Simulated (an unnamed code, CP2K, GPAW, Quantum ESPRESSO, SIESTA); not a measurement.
## Code comparison for ScBi (Fm-3m, 2 atoms in the cell)

Self-consistent single point, at a second geometry (lattice scaled by 0.98). First geometry:

```xyz
2
Lattice="0.0000 3.0778 3.0778 3.0778 0.0000 3.0778 3.0778 3.0778 0.0000" Properties=species:S:1:pos:R:3 pbc="T T T"
Sc     3.0778     3.0778     3.0778
Bi     0.0000     0.0000     0.0000
```

Shared settings, as the unnamed code writes them: kpoints.mp_grid.grid = 8 8 8; scf.occupations.method = gaussian; scf.occupations.width = 0.2 eV. Potentials and cutoffs stand in the table.

```tsv
code	model	ΔF from the first geometry (meV/atom)	pressure (GPa)	cutoff
GPAW	LDA (Perdew-Wang 92), GPAW PAW datasets LDA (gpaw-data 1.0.1)	-65.5	-4.79	800 eV
CP2K	LDA (Pade form), GPW, DZVP-MOLOPT-SR-GTH basis, GTH-PADE potentials (GTH_POTENTIALS)	-64.8	-4.69	grid 600 Ry
SIESTA	LDA PW92, numerical atomic orbitals DZP, PseudoDojo LDA standard norm-conserving potentials (rewritten from UPF to PSML)	-70.8	-5.29	grid 400 Ry
Quantum ESPRESSO	LDA (PW92), PseudoDojo standard norm-conserving (LDA) pseudopotentials	-65.4	-4.77	80 Ry
unnamed code	LDA (PW92), PAW files made with PBE	-64.7	-4.70	420 eV
```

On the unnamed code's run: spin-orbit coupling is off.

The spread over the programs that give each value: ΔF from the first geometry within 6.1 meV/atom; pressure within 0.60 GPa.

CP2K and SIESTA use small atom-centred bases, whose incompleteness enters pressures, forces and empty levels differently from a plane-wave cutoff. The unnamed code's pressure is given at a fixed set of plane waves, as the other plane-wave codes print theirs.

The starting cell comes from a database of computed structures (which also holds hypothetical and non-ambient phases and stackings), without a prior relaxation at this level. Its lattice was rescaled by a random factor within 2.5 % of one. For this run, on top of that: lattice scaled by 0.98.

Left out of this page: ABINIT (with a known weakness of the program); Elk and FLEUR (not drawn, or without a comparable value).

Keys are those of the unnamed code.
